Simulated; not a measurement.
A O vacancy (middle of the slab) in a 2x1 cell of the 1x1 (101) surface of anatase TiO2 (cut with top plane O)

Computed with HSE06, at the PBE geometry (plane waves to 420 eV, PAW).

Set-up: 35 atoms, 9.4 Å thick at the start (thin: gaps and levels are the slab's own); mesh 2x3x1; 0.01 eV smearing; dipole correction on; single point; no symmetry held, on the structure that PBE left; spin-polarised from one start with parallel moments (other orders not tried), no spin-orbit, no U. The run left the parallel order: the net moment is zero, but two Ti atoms keep antiparallel moments of about 0.34 and -0.35 μB. The program's check for a lower electronic state was not made.

* **formation energy against ½ O2(g) at the same level**: 5.40 eV
* **gap of the slab on its k-mesh**: 0.86 eV
* **highest filled level below the top vacuum level**: 5.17 eV
* **change of the step from the bottom to the top vacuum level, against the clean slab**: -0.002 eV
* **magnetic moment of the cell**: 0.00 μB
